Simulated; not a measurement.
## Step by step: formation energy of the neutral Si_i + V_Si in SiC (3C, zinc blende, F-43m)

This concerns the formation energy of the neutral Si_i + V_Si in SiC (3C, zinc blende, F-43m). Reaction: 108 SiC (3C, zinc blende) → cell A.

A: a supercell of 216 sites of SiC (3C, zinc blende, F-43m) with one empty Si site amid 4 C; Si off the lattice sites (4 C at 1.84 Å and 6 Si at 2.40–2.42 Å); the closest two of these centres are 6.6 Å apart; spin state with PBE: run without spin. This isn't the ground state: relaxed further with spin at one k-point, the cell takes on moments and falls from -95798.01 to -95798.48 eV (PBE), so the formation energies below are likely too high by some tenths of an eV.

Method: PAW, neutral cells at 0 K with nuclei at rest, on structures from PBE. The program runs with its PAW set soft_1. Other levels take these structures. The lattices are those relaxed with PBE, so at other levels the solids can be strained, which adds to the spread. Larger cells are relaxed from a start prepared with the learned potential CHGNet, on a coarser mesh till forces fall under 0.03 eV/Å, which some starts already meet. A dispersion term (D3(BJ), or D4 for r2SCAN) was computed beside these levels and is taken off wherever the name lacks it. Space groups of crystals are read within 0.01 Å. Mesh and cell size may move defect energies by 0.1 eV or more.

Total energies of the cells in eV, at zero smearing width. They compare only within one column; the weights balance every element.

```
cell                   atoms  weight           PBE    PBE+D3(BJ)
---------------------  -----  ------  ------------  ------------
A: SiC:Si_i + V_Si       216      +1  -95799.03134  -95863.39220
SiC (3C, zinc blende)    216      −1  -95813.59756  -95877.69725
```

PBE: (-95799.03134) − (-95813.59756) = 14.566 eV.

PBE+D3(BJ): (-95863.39220) − (-95877.69725) = 14.305 eV.
